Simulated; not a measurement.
# (MgO)5/(ZnO)1 rock salt (001) superlattice on ZnO (ZnO held in this type, which need not be the stable form)

A (001) superlattice of 5 layers of MgO and 1 of ZnO (both in the rock salt type), in-plane lattice that of ZnO; the cell holds Mg5O6Zn1 (ZnO held in this type, which need not be the stable form).

All values below come from PBE (plane waves to 420 eV, PAW). No spin–orbit coupling; PBE gaps are too small against experiment. Its k-point mesh 8×8×2, Fermi–Dirac width 0.01 eV.

* **period**: 12.66 Å
* **in-plane lattice vector**: 3.062 Å
* **strain of bulk MgO held on this lattice, in plane and along the normal**: +1.80 %, then -1.14 %
* **PBE gap of the superlattice over the mesh and listed points off it**: 2.68 eV

```xyz
12
Lattice="3.0618 0.0000 0.0000 0.0000 3.0618 0.0000 0.0000 0.0000 12.6643" Properties=species:S:1:pos:R:3 pbc="T T T"
Mg     0.0000     0.0000    -0.0277
O      1.5309     1.5309     0.0017
Mg     1.5309     1.5309     2.0989
O      0.0000     0.0000     2.0932
Mg     0.0000     0.0000     4.1987
O      1.5309     1.5309     4.1987
Mg     1.5309     1.5309     6.2986
O      0.0000     0.0000     6.3043
Mg     0.0000     0.0000     8.4252
O      1.5309     1.5309     8.3958
Zn     1.5309     1.5309    10.5309
O      0.0000     0.0000    10.5309
```
